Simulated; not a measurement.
We consider cubic perovskite RbCaF3 (cubic form, which distorts at low temperature), described by PBE-D3(BJ) (plane waves, PAW).

Numerical settings: plane-wave cutoff 520 eV, 8×8×8 k mesh, Fermi–Dirac smearing 0.01 eV, scalar-relativistic PAW data made under PBE.

Cell (relaxed at this level):

Space group Pm-3m (No. 221); a = b = c = 4.477 Å, α = β = γ = 90.00°

```tsv
atom	site	symmetry	x	y	z
Rb	1a	m-3m	0.0000	0.0000	0.0000
Ca	1b	m-3m	0.5000	0.5000	0.5000
F	3c	4/mm.m	0.0000	0.5000	0.5000
```

Estimate the bulk modulus B0, band gap, smallest direct gap on the k points sampled and pressure derivative B′ of the bulk modulus that the calculation returns.


* **bulk modulus B0**: 50.2 GPa
* **band gap**: 6.54 eV
* **smallest direct gap on the k points sampled**: 6.68 eV
* **pressure derivative B′ of the bulk modulus**: 4.6

Note: the relaxation could not lower the start's symmetry, so the cell can be a saddle point above a distorted one.

Spin–orbit coupling is not included.

The result took around 70 core-seconds (rough).

The program is a first-principles code.
